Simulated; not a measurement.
For Ge (P6₃/mmc, No. 194, 4 atoms in the cell; start mp-1007760; another form than the element's usual one), PBE (plane waves, PAW) gives:

- lattice constant a: 4.057 Å
- c axis length: 6.696 Å
- cohesive energy: 3.71 eV/atom

What does HSE06 (PAW) give for the same quantities?


- lattice constant a: 4.004 Å (shrinks by 1.3 %)
- lattice parameter c: 6.607 Å (shrinks by 1.3 %)
- cohesive energy: 3.71 eV/atom (stays essentially unchanged)

Changes are worked out from the printed values.

Unless a cell is named, each level is at its own relaxed cell (PBE 23.86, HSE06 22.93 Å³/atom).

Caveats: the relaxation could not lower the start's symmetry, so the cell can be a saddle point above a distorted one (PBE, HSE06). The program's density-functional and Hartree–Fock values are scalar-relativistic unless marked +SOC, with PAW data made under PBE.

A start named mp-… is a Materials Project structure, which need not be a measured phase.
